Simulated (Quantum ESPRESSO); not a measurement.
Quantum ESPRESSO run on CsBr (P1, 2 atoms in the cell): self-consistent single point.

Computed with PBE, SSSP 1.1.2 efficiency (PBE) pseudopotentials (plane waves; Quantum ESPRESSO).

The change in words: atoms moved at random. Reference geometry:
```xyz
2
Lattice="4.2900 0.0000 0.0000 0.0000 4.2900 0.0000 0.0000 0.0000 4.2900" Properties=species:S:1:pos:R:3 pbc="T T T"
Cs     0.0000     0.0000     0.0000
Br     2.1450     2.1450     2.1450
```

Reference input (self-consistent single point, DFT, PBE, plane waves, SSSP 1.1.2 efficiency (PBE) pseudopotentials): ecutwfc = 40 Ry; ecutrho = 320 Ry; occupations = smearing; smearing = fermi-dirac; degauss = 0.000734986 Ry; potentials = {Cs: Cs_pbe_v1.uspp.F.UPF, Br: br_pbe_v1.4.uspp.F.UPF}; K_POINTS = automatic 8 8 8 0 0 0; conv_thr = 1e-11 Ry; mixing_beta = 0.7. This run's input differs from it in these lines:

```diff
@@ -9,4 +9,3 @@
 &SYSTEM
-   ibrav = 1
-   celldm(1) = 8.106925075
+   ibrav = 0
    nat = 2
@@ -26,5 +25,9 @@
 Br    79.9040  br_pbe_v1.4.uspp.F.UPF
+CELL_PARAMETERS {angstrom}
+   4.290000000     0.000000000     0.000000000
+   0.000000000     4.290000000     0.000000000
+   0.000000000     0.000000000     4.290000000
 ATOMIC_POSITIONS {angstrom}
-Cs    0.000000000    0.000000000    0.000000000
-Br    2.145000000    2.145000000    2.145000000
+Cs   -0.034508760    0.003534960   -0.013873860
+Br    2.179508760    2.141465040    2.158873860
 K_POINTS {automatic}
```

Output (repeated stretches shortened):

```
     Self-consistent Calculation

     iteration #  1     ecut=    40.00 Ry     beta= 0.70

     Threshold (ethr) on eigenvalues was too large:
     Diagonalizing with lowered threshold

     total energy              =    -110.15272987 Ry
     estimated scf accuracy    <       0.05198997 Ry

     iteration #  2     ecut=    40.00 Ry     beta= 0.70

     total energy              =    -110.16851405 Ry
     estimated scf accuracy    <       0.01385298 Ry

     iteration #  3     ecut=    40.00 Ry     beta= 0.70

     total energy              =    -110.17131879 Ry
     estimated scf accuracy    <       0.00023747 Ry

   [... 5 blocks of this kind left out ...]

     iteration #  9     ecut=    40.00 Ry     beta= 0.70

     total energy              =    -110.17136214 Ry
     estimated scf accuracy    <          5.1E-11 Ry

     iteration # 10     ecut=    40.00 Ry     beta= 0.70
     End of self-consistent calculation

     Number of k-points >= 100: set verbosity='high' to print the bands.

     the Fermi energy is     5.0849 ev

!    total energy              =    -110.17136214 Ry
     estimated scf accuracy    <          1.6E-13 Ry
     smearing contrib. (-TS)   =       0.00000000 Ry
     internal energy E=F+TS    =    -110.17136214 Ry

     convergence has been achieved in  10 iterations

     Forces acting on atoms (cartesian axes, Ry/au):

     atom    1 type  1   force =     0.00230032   -0.00023876    0.00093517
     atom    2 type  2   force =    -0.00230032    0.00023876   -0.00093517

     Total force =     0.003528     Total SCF correction =     0.000000

          total   stress  (Ry/bohr**3)                   (kbar)     P=        9.75
   0.00006581  -0.00000031   0.00000120            9.68       -0.05        0.18
  -0.00000031   0.00006654  -0.00000012           -0.05        9.79       -0.02
   0.00000120  -0.00000012   0.00006643            0.18       -0.02        9.77

   JOB DONE.
```

The run converged in 10 iterations. Against the reference run the free energy rises by 1.2 meV/atom, the pressure moves little (0.95 to 0.97 GPa), the largest force goes from 0.000 to 0.064 eV/Å and the gap on the mesh moves little (4.519 to 4.520 eV).

The starting cell has typed, rounded lattice constants, without a prior relaxation at this level. For this run, on top of that: atoms moved at random.

Cost on one core of a shared machine: roughly 2 min.
